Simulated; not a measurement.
The parent structure is WSi2 (space group I4/mmm, No. 139; a = 3.229 Å, c = 7.870 Å; relaxed with 0.1 eV smearing). Axes: x, y, z lie along a, b, c of the conventional cell.

All numbers come from PBE (PAW, scalar-relativistic without spin-orbit coupling).

Before the change:

```
Property                         Value
-----------------------------  -------
Shortest interatomic distance  2.605 Å
Pressure                       0.0 GPa
Band gap                          zero
```

Perturbation: the cell is stretched by 2.00 % along x with no lateral relaxation, atoms relaxed at fixed cell.

Q: Estimate the effect on the shortest interatomic distance.

A: The shortest interatomic distance falls by 0.005 Å to 2.600 Å.

Q: How does this affect the pressure?

A: The pressure (mean of the normal stresses, compression positive) goes from zero to -3.9 GPa.

Q: Estimate the effect on the energy relative to the base.

A: The energy rises by 6.8 meV/atom.

Q: Estimate the effect on the band gap.

A: The band gap remains zero.

The cells carry an imposed strain or load. Stability against distortions was not tested. The final runs are not spin-polarised.
